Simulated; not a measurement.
Consider the following.

```
CELL_PARAMETERS angstrom
      0.02469     2.73565     2.73565
      2.73565     0.02469     2.73565
      2.73565     2.73565     0.02469
ATOMIC_POSITIONS crystal
  Si 0.24941 0.24941 0.24941
  Si 0.00059 0.00059 0.00059
```

Level of theory: PBEsol with spin-orbit coupling, rigid bands (plane waves, PAW). Condition of this run: uniaxial stress along [111] of -2 GPa (compression positive) (the target of the relaxation). Cell: cell and atoms relaxed with PBEsol, then loaded as said.

Task: What conductivity effective mass do dilute electrons have at 300 K, from the conductivity averaged over directions?

Result: 0.29 mₑ.

Task: What conductivity effective mass do dilute holes have at 300 K, from the conductivity averaged over directions?

Result: 0.33 mₑ.

Task: And the band gap?

Result: 0.41 eV at this level; semilocal functionals usually fall short of the measured gap.

Rigid bands, one relaxation time for all states, no polarons. Under this stress the conductivity along [111] differs from that across it, strongly so for holes.
